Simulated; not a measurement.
**How far to go with zone-centre phonons against the mesh: VN (Fm-3m, 2 atoms in the cell)**

```
VN
1.0
    0.00000     2.08035     2.08035
    2.08035     0.00000     2.08035
    2.08035     2.08035     0.00000
V N
1 1
Cartesian
  0.00000   0.00000   0.00000
  2.08035   2.08035   2.08035
```

Computed with PBEsol, default PAW files made with PBE (plane waves).

Base settings: basis.ecutwfc = 30.9 Ry; kpoints.mp_grid.grid = 14 14 14; hamiltonian.xc = pbesol; hamiltonian.pseudopotentials = {kind: paw} (the program's default PAW files); scf.occupations.method = gaussian; scf.occupations.width = 0.0073 Ry.

In this ladder: phonons.method = dfpt.

Frequencies are those of the unrelaxed cell, without the LO-TO term of polar crystals.

Only quantities that move along the ladder and can be compared are tabulated.

The starting cell has typed, rounded lattice constants, without a prior relaxation at this level. Its lattice was rescaled by up to half a per cent. Spin polarisation is off, so a magnetic state, if there is one, cannot be reached. In the base run, with a pressure of about -19 GPa the cell is away from its equilibrium volume at this level.

| kpoints.mp_grid.grid | highest zone-centre frequency (cm⁻¹) |
|---|---|
| 4 4 4 | 463.8 |
| 5 5 5 | 339.3 |
| 6 6 6 | 288.5 |
| 7 7 7 | 217.2 |
| 8 8 8 | 343.1 |
| 10 10 10 | 310.1 |
| 13 13 13 | 277.8 |
| 16 16 16 | 297.0 |
| 20 20 20 | 300.6 |
| 25 25 25 | 299.6 |
| 31 31 31 | 298.2 |

Coarsest kpoints.mp_grid.grid that holds the highest zone-centre frequency within 5 cm⁻¹ of the last step, with all finer ones: 16 16 16; the step before is off by 20 cm⁻¹.

Keys are those of the program.
